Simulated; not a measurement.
Fermi-surface figures of metals: Ru (Pm-3m) under several functionals (unnamed code without spin-orbit coupling). The PBE cell:

```xyz
1
Lattice="2.5104 0.0000 0.0000 0.0000 2.5104 0.0000 0.0000 0.0000 2.5104" Properties=species:S:1:pos:R:3 pbc="T T T"
Ru     0.0000     0.0000     0.0000
```

| Functional | cell relaxed with | volume (Å³/atom) | density of states at the Fermi level per atom | Drude plasma energy | root-mean-square Fermi velocity | resistivity times mean free path |
|---|---|---|---|---|---|---|
| PBE | PBE | 15.82 | 1.52 states/eV | 8.9 eV | 5.6 ×10⁵ m/s | 4.1 ×10⁻¹⁶ Ω·m² |
| PBEsol | PBEsol | 15.24 | 1.43 states/eV | 9.2 eV | 5.9 ×10⁵ m/s | 4.0 ×10⁻¹⁶ Ω·m² |
| r2SCAN | PBEsol | 15.24 | [?] | [?] | [?] | [?] |

**Question.** Given the cheaper levels, estimate the r2SCAN row.

**Answer.** 
- r2SCAN, density of states at the Fermi level per atom: 1.36 states/eV
- r2SCAN, Drude plasma energy: 9.4 eV
- r2SCAN, root-mean-square Fermi velocity: 6.1 ×10⁵ m/s
- r2SCAN, resistivity times mean free path: 4.0 ×10⁻¹⁶ Ω·m²

For the density of states at the Fermi level per atom, PBE gives 1.52 states/eV and r2SCAN 1.36 states/eV: PBE lies 12 % above.

The PBE and r2SCAN rows stand on cells whose volumes differ by 3.8 %, so the difference holds the effect of the cell as well as that of the functional.

Metals at this level; values at 300 K, both spins, means over directions. The product of resistivity and mean free path takes one path for all states. Spin-orbit coupling is left out.

Ru (Pm-3m) is not the form stable at room temperature and pressure; it is a hypothetical simple cubic form, run without spin polarization.
